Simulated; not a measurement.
Start from Na in the bcc (W type) structure (space group Im-3m, No. 229; a = 4.1993 Å; relaxed with 0.1 eV smearing). Axes: x, y, z lie along the cube axes.

Calculations: Kohn–Sham DFT with the PBE functional, run with PAW and 420 eV plane waves, without spin-orbit coupling.

Now apply this change: every lattice vector is stretched by 1.50 %, atoms relaxed at fixed cell.

**Question.** Predict the stress tensor and what it implies for the stiffness.

**Answer.** Stress of the strained cell less that of the base (GPa, compression positive):
```
   -0.3     0.0     0.0
    0.0    -0.3     0.0
    0.0     0.0    -0.3
```

Then B = −ΔP/(ΔV/V₀) with ΔV/V₀ = 0.0457 gives secant stiffness values (nonlinear terms included at this strain): B ≈ 7.0 GPa.

Stability against distortions was not tested.
